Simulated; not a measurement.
Model: alpha-Al2O3(0001), fully hydroxylated, (sqrt3 x sqrt3)R30 cell, 3 oxygen layers, lowest OH layer fixed; cell 8.3 x 8.3 Å at 120°; about 4 Å thick over the host's atoms, 18 atoms held. Method: PBE-D3(BJ) (plane waves to 420 eV, PAW). Sampling: 1x1x1 k points. The slab states were run without spin polarisation. Results hold for this slab, coverage and mesh. All energies are electronic energies at 0 K, without vibrations. Each state was relaxed from one prepared geometry.

One GeH4 a cell is brought to alpha-Al2O3(0001). Relaxed result near the molecule:

```
atom     x (Å)  y (Å)   z (Å)
------  ------  -----  ------
O(0)     0.795  1.253   6.214
O(1)    -1.687  2.820   6.186
O(6)    -1.596  5.391   6.220
O(7)    -4.014  1.290   6.188
H(48)    0.986  0.764   7.027
H(49)   -0.709  2.796   6.189
H(51)   -3.575  4.366   7.048
H(53)   -1.314  0.476   7.063
H(54)   -1.465  4.819   6.992
H(55)   -4.464  2.155   6.235
Ge(a0)  -1.917  2.645   9.316
H(a1)   -2.135  4.114   8.902
H(a2)   -1.967  2.589  10.856
H(a3)   -0.522  2.194   8.857
H(a4)   -3.004  1.752   8.713
```

**Question.** What is the adsorption energy against the free GeH4 and the slab before, and how much of it is dispersion?

**Answer.** -0.30 eV (negative: bound); the D3 term gives -0.28 eV of it. Its closest contacts to the rest of the cell: H(a1)...H(54) 2.14 Å, H(a1)...H(51) 2.36 Å, H(a3)...H(53) 2.61 Å.
